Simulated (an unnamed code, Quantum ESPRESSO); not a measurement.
## One structure in several programs: Lu3TlC (Pm-3m, 5 atoms in the cell)

Zone-centre phonon calculation.

```
Lu3TlC
1.0
    4.74607     0.00000     0.00000
    0.00000     4.74607     0.00000
    0.00000     0.00000     4.74607
Lu Tl C
3 1 1
Direct
  0.50000   0.00000   0.50000
  0.00000   0.50000   0.50000
  0.50000   0.50000   0.00000
  0.00000   0.00000   0.00000
  0.50000   0.50000   0.50000
```

Shared settings, as the unnamed code writes them: kpoints.mp_grid.grid = 5 5 5; scf.occupations.method = gaussian; scf.occupations.width = 0.136 eV. Potentials and cutoffs stand in the table.

```tsv
code	model	highest zone-centre frequency (cm⁻¹)	cutoff
unnamed code	LDA (PW92), PAW files made with PBE	365	default
Quantum ESPRESSO	LDA (PZ), PSlibrary ultrasoft (LDA) pseudopotentials	367	50 Ry
```

On the unnamed code's run: spin-orbit coupling is off.

The same LDA comes in different parametrisations, which differ slightly.

The starting cell comes from a database of computed structures (which also holds hypothetical and non-ambient phases and stackings), without a prior relaxation at this level.

Keys are those of the unnamed code.
